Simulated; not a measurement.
Start of a relaxation of (Pb,Zr)O2 alloy cell PbZrO4 (rutile start), prepared with a machine-learned potential:

```xyz
24
Lattice="5.0036 5.0036 0.0000 -5.0036 5.0036 0.0000 0.0000 0.0000 6.7323" Properties=species:S:1:pos:R:3 pbc="T T T"
Pb     0.0000     0.0000     0.0089
Zr     0.0000     0.0000     3.3503
Pb     0.0000     5.0036     0.0089
Zr     0.0000     5.0036     3.3503
Zr     2.5018     2.5018     1.6989
Pb     2.5018     2.5018     5.0403
Zr    -2.5018     2.5018     1.6989
Pb    -2.5018     2.5018     5.0403
O      1.5388     1.5388     0.0500
O      1.5048     1.5048     3.3052
O      1.5388     6.5424     0.0500
O      1.5048     6.5083     3.3052
O      0.9970     4.0065     1.7441
O      0.9630     4.0406     4.9993
O     -4.0066     4.0066     1.7441
O     -4.0406     4.0406     4.9993
O     -0.9970     6.0006     1.7441
O     -0.9630     5.9666     4.9993
O     -0.9970     0.9970     1.7441
O     -0.9630     0.9630     4.9993
O      3.4648     3.4648     0.0500
O      3.4988     3.4988     3.3052
O     -1.5388     3.4648     0.0500
O     -1.5048     3.4988     3.3052
```

Calculation: PBE (plane waves to 420 eV, PAW). No spin–orbit coupling. Its k-point mesh 4×4×4, Fermi–Dirac width 0.01 eV.

Held fixed: nothing of the cell; free forces relaxed under 0.03 eV/Å.

Problem. What does it relax into, and how much energy is released?

Solution. The energy falls by 0.088 eV, and the end has space group P-42_1m, which the start had and the run cannot lower.

```xyz
24
Lattice="4.9646 4.9646 0.0000 -4.9646 4.9646 0.0000 0.0000 0.0000 6.7691" Properties=species:S:1:pos:R:3 pbc="T T T"
Pb     0.0000     0.0000     0.0154
Zr     0.0000     0.0000     3.3405
Pb     0.0000     4.9646     0.0154
Zr     0.0000     4.9646     3.3405
Zr     2.4823     2.4823     1.7363
Pb     2.4823     2.4823     5.0614
Zr    -2.4823     2.4823     1.7363
Pb    -2.4823     2.4823     5.0614
O      1.5357     1.5357     0.0689
O      1.4997     1.4997     3.3127
O      1.5357     6.5003     0.0689
O      1.4997     6.4643     3.3127
O      0.9826     3.9820     1.7641
O      0.9466     4.0180     5.0079
O     -3.9820     3.9820     1.7641
O     -4.0180     4.0180     5.0079
O     -0.9826     5.9471     1.7641
O     -0.9466     5.9111     5.0079
O     -0.9826     0.9826     1.7641
O     -0.9466     0.9466     5.0079
O      3.4289     3.4289     0.0689
O      3.4649     3.4649     3.3127
O     -1.5357     3.4289     0.0689
O     -1.4997     3.4649     3.3127
```
